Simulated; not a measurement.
Consider interstitial H in RbCl (Fm-3m), charge state +1. The step: a concerted move, in which H travels most; the atom moves 2.35 Å along (0.25, 0.00, -0.25) of the unit cell; the moving atom starts with neighbours 2 Cl at 1.58 Å and ends with 2 Cl at 1.58 Å. A PBE band (plane-wave PAW, the Γ point alone, 64 host sites, 42 SCF runs with any check of the saddle's order, static, no finite-size correction) gives a forward barrier of 0.39 eV. The saddle point's order was not checked, and it lies on a symmetry element of the cell, where a band can be held. The charge state is imposed; whether it is stable for some Fermi level was not computed. Sites that were not tried may lie lower.

Single points at the band's start and saddle point can refine it. Rough cost of one point, in units of the band's mean SCF on the same machine:

```tsv
Level	Cost of one point
PBE, a 2×2×2 k-point mesh shifted by half a step	about 9
r2SCAN at 500 eV, the Γ point alone	about 3
```

Question: Which of these move the barrier by more than 0.1 eV, and how far does each move it?

Answer: Not one does. PBE, a 2×2×2 k-point mesh shifted by half a step: 0.00 eV; r2SCAN at 500 eV, the Γ point alone: -0.04 eV. Each functional is compared with PBE at the same k-points.

The program is an electronic-structure code.
